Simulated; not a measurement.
Starting structure for H2O on the 1x1 (111) surface of fcc Cu, one in a 2x2 cell, started at the site 'hollow Cu-Cu-Cu over Cu at depth 2.1 Å'.

```xyz
19
Lattice="5.1336 0.0000 0.0000 -2.5668 4.4458 0.0000 0.0000 0.0000 25.5000" Properties=species:S:1:pos:R:3 pbc="T T T"
Cu     0.0000     1.4819     9.6433
Cu    -1.2834     3.7049     9.6433
Cu     2.5668     1.4819     9.6433
Cu     1.2834     3.7049     9.6433
Cu     1.2834     0.7410    11.7147
Cu     0.0000     2.9639    11.7147
Cu     3.8502     0.7410    11.7147
Cu     2.5668     2.9639    11.7147
Cu     0.0000     0.0000    13.7853
Cu    -1.2834     2.2229    13.7853
Cu     2.5668     0.0000    13.7853
Cu     1.2834     2.2229    13.7853
Cu     0.0000     1.4819    15.8567
Cu    -1.2834     3.7049    15.8567
Cu     2.5668     1.4819    15.8567
Cu     1.2834     3.7049    15.8567
O      0.0000     0.0000    17.8367
H      0.6000     0.7700    17.9867
H      0.6000    -0.7700    17.9867
```

Level of theory: PBE (plane waves to 420 eV, PAW).

Model: 19-atom slab, 6.2 Å thick at the start under the adsorbate (thin: gaps and levels are the slab's own), 6x6x1 mesh, Fermi-Dirac 0.1 eV, dipole correction, 8 atoms held, the rest relaxed; no symmetry held; no spin, no spin-orbit, no U, no dispersion correction. Held atoms (counted from 1): 1, 2, 3, 4, 5, 6, 7, 8.

Which atoms move most when this structure relaxes, how far, and what energy is gained?

the energy falls by 0.46 eV. At the end the water is weakly bound almost on top of one Cu atom, with O 2.51 Å from it. In PBE it is, or lies within 0.03 eV of, the lowest of the starts that converged. Moves over a fifth of the largest (Å, atoms counted from 1):

```
atom     Δx     Δy    Δz
----  -----  -----  ----
O17   -1.07  -0.72  0.60
H18   -1.11  -0.69  0.43
H19   -1.03  -0.69  0.44
```

Path of the relaxation:

```
step  E − E_final (eV)  largest force component (eV/Å)
----  ----------------  ------------------------------
1                0.464                           1.150
3                0.165                           0.804
5                0.069                           0.078
7                0.043                           0.132
9                0.033                           0.566
11               0.011                           0.223
13               0.001                           0.088
15               0.000                           0.008
```
